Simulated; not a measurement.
The reference is CaF2 in the fluorite structure (space group Fm-3m, No. 225; a = 5.4206 Å).

The change: cell and atoms relaxed at a pressure of 0.7 GPa.

Levels (PAW): PBEsol (420 eV, scalar-relativistic without spin-orbit coupling); r2SCAN (500 eV, scalar-relativistic without spin-orbit coupling); HSE06 (420 eV, no SOC).

At the geometry relaxed with PBEsol, these levels gave the following band gaps, in shuffled order: (a) 9.57 eV, (b) 8.14 eV, (c) 7.29 eV.

**Question.** Match each gap to its level.

**Answer.** (a) HSE06; (b) r2SCAN; (c) PBEsol.

Single points use the geometry relaxed with PBEsol. HSE06 was sampled on its mesh, a few special points and the semilocal edge points, so its gap is an upper bound. Load acts through the strain it causes; cell and atoms are relaxed under it. No phonon test of stability was made.
